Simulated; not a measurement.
How far PBE and r2SCAN part for Te, biaxial strain +3.71 %, plane normal [001], relaxed out of plane

Start from Te (space group P3_121, No. 152; a = 4.5211 Å, c = 5.9549 Å; made of chains). Axes: x lies along a and z along c of the hexagonal cell.

(Cell as relaxed with PBE.)

Levels (PAW, earlier PAW set): PBE (420 eV, without spin-orbit coupling); r2SCAN (500 eV, without spin-orbit coupling).

Each level relaxes its own structure.

| base | PBE | r2SCAN |
|---|---|---|
| volume per atom | 35.14 Å³ | 36.44 Å³ |
| lattice parameter a | 4.521 Å | 4.624 Å |
| band gap | 0.23 eV | 0.54 eV |

Perturbation: biaxial strain +3.71 %, plane normal [001], relaxed out of plane (Cartesian); in-plane vectors clamped, the third vector and the atoms free.

| quantity | PBE | r2SCAN |
|---|---|---|
| electron mass (principal values) | 0.087, 0.10, 0.10 mₑ (at H) | 0.11, 0.19, 0.19 mₑ (at H) |
| ratio −ε⊥/ε∥ | 0.56 | 0.51 |
| shortest interatomic distance | 2.863 Å | 2.806 Å |

PBE's ratio −ε⊥/ε∥ lies 0.05 above r2SCAN's; PBE's shortest interatomic distance lies 0.0562 Å above r2SCAN's (2.0 %). Neither level is exact; r2SCAN is the comparison here, not a measurement.

Spin-orbit coupling, missing from the scalar runs, can matter with Te. Effective masses come from finite differences of ±0.01 Å⁻¹. Whether these cells are dynamically stable was not tested. No dispersion term is included, though the crystal is made of layers, chains or molecules, so its spacings can come out too wide. The zero or small gap of Te can change with the level of theory.
